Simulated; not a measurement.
Consider the formation energy of PtW (P4/mmm) from the elements. Reaction: W (bcc) + Pt (fcc) → PtW (P4/mmm). Negative: the products are lower in energy. The value is per atom of the solid.

PtW (P4/mmm), 2 atoms in the cell; this is a structure built by hand that this text hasn't matched to a measured one; spin state with PBE: run without spin, k-point mesh 18×18×12 on the run's own vectors.
```
CELL_PARAMETERS angstrom
      2.74097     0.00000     0.00000
      0.00000     2.74097     0.00000
      0.00000     0.00000     4.14860
ATOMIC_POSITIONS crystal
  Pt 0.00000 0.00000 0.00000
  W  0.50000 0.50000 0.50000
```

W (bcc, Im-3m), 1 atom in the cell; spin state with PBE: run without spin, k-point mesh 26×26×26 on the run's own vectors. Conventional cell: a = b = c = 3.184 Å, α = β = γ = 90.00°.

Pt (fcc, Fm-3m), 1 atom in the cell, k-point mesh 26×26×26 on the run's own vectors. Conventional cell: a = 3.9722 Å, b = 3.9722 Å, c = 3.9722 Å, α = 90.00°, β = 90.00°, γ = 90.00°.

Plane-wave PAW calculations with the program, its default PAW set, cutoff 420 eV. The structures are at rest with PBE; other levels are single points on them. Neutral cells; Fermi-Dirac smearing of at most 0.10 eV in the solids, energies taken to zero width. The lattices are those relaxed with PBE, so at other levels the solids can be strained, which adds to the spread. The D3(BJ) dispersion term was computed with PBE only; the other levels have none. Nuclei at rest; no vibrational terms. Spin-orbit coupling is left out.

Levels: PBE, PBE+D3(BJ), LDA, PBEsol, RPBE.

### Question
Is the change downhill or uphill at each level?

### Answer
downhill: PBE (-0.17), PBE+D3(BJ) (-0.19), LDA (-0.22), PBEsol (-0.20), RPBE (-0.16) (values in eV/atom; within 0.02 eV/atom of zero counts as too close to call). The levels span 0.06 eV/atom, from LDA (-0.22) to RPBE (-0.16).
